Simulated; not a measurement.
Take RuP$_{2}$ (space group Pnnm, No. 58; a = 5.103 Å, b = 5.869 Å, c = 2.862 Å) as the base.

Now apply this change: a hydrostatic pressure of 10 GPa.

Levels (PAW): PBEsol (420 eV, no spin-orbit coupling); PBEsol+SOC (420 eV, noncollinear with spin-orbit coupling).

The geometry is relaxed with PBEsol.

| Item | Value |
|---|---|
| PBEsol lowest conduction level above the VBM at special points | Z 1.14 eV; T 1.34 eV; R 1.63 eV; Γ 1.75 eV |
| PBEsol smallest direct gap | 1.11 eV |

### Question
What does PBEsol+SOC give at this geometry for the lowest conduction level above the VBM at special points, hole mass and smallest direct gap?

### Answer
The lowest conduction level above the VBM at special points goes from Z 1.14 eV; T 1.34 eV; R 1.63 eV; Γ 1.75 eV to Z 1.12 eV; T 1.30 eV; R 1.61 eV; Γ 1.73 eV; the hole mass is 0.29 mₑ along a, 0.16 mₑ along b, 0.46 mₑ along c (at T); the smallest direct gap remains 1.11 eV.

Single points use the geometry relaxed with PBEsol. Differences between runs with and without spin-orbit coupling are approximate. Load acts through the strain it causes; cell and atoms are relaxed under it. Masses are band curvatures over ±0.01 Å⁻¹ around the edge. No phonon test of stability was made. No other phases were tried under pressure.
